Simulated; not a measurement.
# How far a parabola holds: energy against volume of antifluorite Li2Te

System: antifluorite Li2Te. Method: r²SCAN (PAW). Run with plane-wave cutoff 560 eV, 10×10×10 k mesh, Fermi–Dirac smearing 0.01 eV, scalar-relativistic PAW data made under PBE. The cell has no free parameter but its volume, all volumes share cutoff and mesh, and the runs aren't spin-polarised. Energies are free energies at the run's smearing, counted from the lowest row; static lattice.

| V (Å³/atom) | E (meV/atom) |
|---|---|
| 21.633 | ? |
| 22.093 | 3.29 |
| 22.553 | 0.80 |
| 23.014 | 0.00 |
| 23.474 | 0.74 |
| 23.934 | 2.88 |

Fit E against V with a parabola, and predict the withheld value at V = 21.633.

With u = V - 23.0, the rows have u = -0.9070, -0.4470, 0.0140, 0.4740, 0.9340. Least squares gives E = 0.002 - 0.2895·u + 3.6422·u². Residuals (row less fit): 0.029, -0.059, 0.001, 0.057, -0.029; standard error 0.065 (degrees of freedom: 2). The fitted curve has its minimum at V = 23.0, where E = 0.00. Its curvature is d²E/dV² = 2 × 3.6422 meV/Å⁶, so B = V0·d²E/dV² × 0.1602 = 26.9 GPa. At the withheld row, u = -1.3670, so E = 0.002 - 0.2895 × (-1.3670) + 3.6422 × (-1.3670)² = 7.204 meV/atom. The calculation gives 7.66 meV/atom, 0.456 meV/atom above the prediction (6.0 % of the range of E in the table). The row lies outside the fitted rows, so this is an extrapolation. From the scatter of the fitted rows alone, a prediction at this place has a standard error of 0.154 meV/atom, so the miss is 3.0 times that.

The residuals are curvature that a parabola lacks, not noise. A solid that stiffens under compression and softens on expansion lies above the parabola at the compressed end and under it at the expanded end, as this row does. A third-order Birch-Murnaghan fit to the whole scan has B0 = 26.8 GPa. Only scans are tabulated whose curvature falls smoothly with volume, and where the parabola meets the shown rows within 5 % of their range and misses the end by 0.1 meV or more.

Spin–orbit coupling is not included.
